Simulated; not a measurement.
Start of a relaxation of rock-salt PbS (0 0 1) on zinc-blende GaAs (0 0 1) (film strained to the substrate, started from cuts of the bulks and a machine-learned relaxation; slabs As5Ga6 and Pb4S4, which can lie off the formulas), prepared with a machine-learned potential:

```xyz
19
Lattice="4.0628 0.0000 0.0050 0.0000 4.0628 -0.0061 -0.9797 0.2956 29.1911" Properties=species:S:1:pos:R:3 pbc="T T T"
As    -0.0951     2.0646     2.7736
As     0.0048     2.0232     8.6046
As     2.0175     4.0681     5.6901
As    -0.0132     2.1418    14.4596
As     2.0324     4.0660    11.5208
Ga     0.0024     4.0924     4.2939
Ga     1.9240     2.0270     1.4318
Ga     0.0077     4.0549    10.0610
Ga     2.0388     2.0295     7.1526
Ga    -0.3769     4.2019    15.7573
Ga     2.0309     2.0244    12.9315
Pb     2.8029     0.5891    21.7100
Pb     0.9393     2.5298    18.5098
Pb     2.8532     0.5710    28.0166
Pb     0.7328     2.6314    24.6717
S      0.6596     2.7284    21.4503
S      2.9239     0.4804    17.9582
S      0.8265     2.6373    28.3178
S      2.7342     0.6711    25.0798
```

Computed with PBE (plane waves to 420 eV, PAW). No spin–orbit coupling; the runs are not spin-polarised. Its k-point mesh 6×6×1, Fermi–Dirac width 0.05 eV.

Held fixed: cell quantities a, b, gamma; free forces relaxed under 0.04 eV/Å.

What does it relax into, and how much energy is released?

The energy falls by 1.250 eV, and the end has space group P1.

```xyz
19
Lattice="4.0625 -0.0007 0.0469 -0.0009 4.0606 0.1326 -0.6793 1.2922 29.3275" Properties=species:S:1:pos:R:3 pbc="T T T"
As    -0.1529     2.4619     2.6992
As    -0.2160     2.2244     8.5141
As     1.8448     4.3364     5.7298
As    -0.2785     2.0330    14.2953
As     1.7902     4.1577    11.4743
Ga    -0.1701     4.4747     4.2789
Ga     1.8923     1.6747     1.5054
Ga    -0.2256     4.2089    10.0191
Ga     1.8315     2.2624     7.1081
Ga     0.3487     4.0198    15.7395
Ga     1.7677     2.0805    12.8452
Pb     3.3603     1.7179    21.7854
Pb     1.2979     3.8769    18.5599
Pb     3.2737     1.4182    28.3710
Pb     1.2786     3.6055    25.1307
S      1.3120     3.7343    22.3325
S      3.4203     1.8238    19.0041
S      1.2411     3.5001    28.5096
S      3.3034     1.5671    25.6041
```
